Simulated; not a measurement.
MgO: energy against volume

MgO (rock salt, Fm-3m, 9.621 Å³/atom at rest, cube axes along x, y and z) under an equal strain ε along all three axes. PBE in a plane-wave DFT program (PAW, default set), 420 eV, 13×13×13 Γ-centred mesh, Fermi-Dirac smearing 0.05 eV; ions are relaxed within the symmetry of each cell.

Here V stands for volume and E for E less E0.

```csv
volume (Å³/atom),E less E0 (meV/atom),pressure (GPa)
8.781,?,?
9.055,17.22,10.24
9.195,9.52,7.42
9.335,4.18,4.79
9.477,1.07,2.32
9.621,0.00,0.01
9.766,0.98,-2.15
9.913,3.91,-4.18
10.060,8.63,-6.07
10.210,15.11,-7.83
```

Problem. Fit E against V with the third-order Birch-Murnaghan form, a cubic in V^(-2/3), and predict the withheld value at V = 8.781.

Solution. With u = V^(-2/3) - 0.221, the rows have u = 0.009184, 0.006841, 0.004557, 0.002299, 0.000065, -0.002129, -0.004298, -0.006414, -0.008521. Least squares gives E = 0.012 - 22.71·u + 205940·u² + 63517·u³. Residuals (row less fit): -0.003, 0.005, -0.011, 0.021, -0.011, -0.013, 0.001, 0.017, -0.009; standard error 0.016 (degrees of freedom: 5). Its minimum lies at u = 0.000055, so V0 = (0.221055)^(-3/2) = 9.622. There d²E/du² = 411900 and d³E/du³ = 381100, so B0 = (4/9) × 9.622^(-7/3) × 411900 × 0.160218 = 149 GPa (the last factor turns the table's units into GPa). At the withheld row, u = 0.013947, so E = 0.012 - 22.71 × 0.013947 + 205940 × 0.013947² + 63517 × 0.013947³ = 39.927 meV/atom. The calculation gives 39.92 meV/atom, 0.007 meV/atom below the prediction (0.0 % of the range of E in the table). The row lies outside the fitted rows, so this is an extrapolation. From the scatter of the fitted rows alone, a prediction at this place has a standard error of 0.076 meV/atom, so the miss is 0.1 times that.

Other structures, which can take over under pressure, weren't tried. Rows are the converged runs of the series near zero and its far end; series whose fitted rows scatter by over a few per cent of the range, as at a crossing or softening among them, aren't shown in this form.
